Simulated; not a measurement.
Structures of equal composition on the (111) surface of fcc Pt: a layer of V in place of the second plane; a layer of V in place of the third plane. The slabs share one bottom face, and each structure is named by its start. These are constructed structures in small cells; real faces may alloy, dewet or reconstruct in larger ones, and not all known structures of the face are among them. Slabs of about 11 Å with all that they carry, Fermi-Dirac smearing of 0.1 eV. Bottom of the slabs: a bare face, its two planes held. Relaxed from the named starts with such symmetry as they have, on meshes of like density; energies extrapolated to zero smearing; no spin-orbit coupling, no U. Spin-polarised runs, if any, are marked in brackets, and their order is one that fits the cell; the others ran without spin.

Calculation: PBE (plane waves to 420 eV, PAW).

Question: Put the candidates in order of energy per 1x1 cell, lowest first, for PBE.

Answer: a layer of V in place of the second plane (0.000 eV [spin start, no net moment]), a layer of V in place of the third plane (0.029 eV [spin start, no net moment])
